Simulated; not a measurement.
Structures of equal composition on the (100) surface of 3C silicon carbide (Si plane on top): 1x1 symmetric dihydride; 1x1 canted dihydride. The slabs share one bottom face, and each structure is named by its start. The canted start didn't stay a dihydride: it relaxed to one H on top of each Si and one H bridging neighbouring Si atoms. The symmetric dihydride was held by its symmetry. These are constructed structures in small cells; real faces may alloy, dewet or reconstruct in larger ones, and not all known structures of the face are among them. Slabs of about 9 Å, Fermi-Dirac smearing of 0.025 eV. Bottom of the slabs: dihydride, held. Relaxed from the named starts with such symmetry as they have, on meshes of like density; energies extrapolated to zero smearing; spin only where a row says so; no spin-orbit coupling, no U. Brackets mark spin-polarised runs, whose order is one that fits the cell. Where a second, spin-polarised start was run, the lower counts.

The numbers are results of HSE06, at the PBE geometry (plane waves to 420 eV, PAW), not measurements.

Order them by energy per 1x1 cell (lowest first) at the level HSE06, at the PBE geometry.

1x1 canted dihydride (0.000 eV), 1x1 symmetric dihydride (1.622 eV, no gap on the mesh)
